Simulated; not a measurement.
A computed series for SnTe: response to strain

The reference is SnTe in the rock salt structure (space group Fm-3m, No. 225; a = 6.370 Å). Axes: x, y, z lie along the cube axes.

Strains are applied to the cell and any free atomic positions relax; under biaxial strain the out-of-plane vector relaxes too.

Level of theory: r2SCAN, PAW, 500 eV (without spin-orbit coupling).

Notes on the quantities. pressure: mean of the normal stresses, compression positive.

| variant | pressure | volume per atom | band gap |
|---|---|---|---|
| base | 0.0 GPa | 32.31 Å³ | 0.13 eV |
| biaxial strain −2.20 %, plane normal [001], relaxed out of plane | [?] | [?] | zero |
| biaxial strain +0.51 %, plane normal [001], relaxed out of plane | -0.42 GPa | 32.64 Å³ | 0.16 eV |
| biaxial strain +0.92 %, plane normal [111], relaxed out of plane | -0.4 GPa | 32.62 Å³ | zero |
| isotropic strain −1.05 % | 1.5 GPa | 31.31 Å³ | zero |
| isotropic strain +1.05 % | -1.29 GPa | 33.34 Å³ | 0.23 eV |
| isotropic strain +5.85 % | -5.18 GPa | 38.32 Å³ | 0.57 eV |
| uniaxial strain ε_yy = −2.98 % | 1.6 GPa | 31.35 Å³ | zero |
| uniaxial strain ε_zz = +0.88 % | -0.37 GPa | 32.60 Å³ | 0.15 eV |
| tensor shear ε_yz = −0.71 % | 0.0 GPa | 32.31 Å³ | zero |

**Question.** What belongs in the blanks?

**Answer.** 
- biaxial strain −2.20 %, plane normal [001], relaxed out of plane, pressure: 2.2 GPa
- biaxial strain −2.20 %, plane normal [001], relaxed out of plane, volume per atom: 30.94 Å³

With Te present, leaving out spin-orbit coupling can change the band edges. Whether these cells are dynamically stable was not tested. All final runs are without spin polarisation. Gaps under 0.05 eV, about the width of the smearing, are given as zero. A zero or small gap of SnTe can be the functional's error rather than a property of the material.
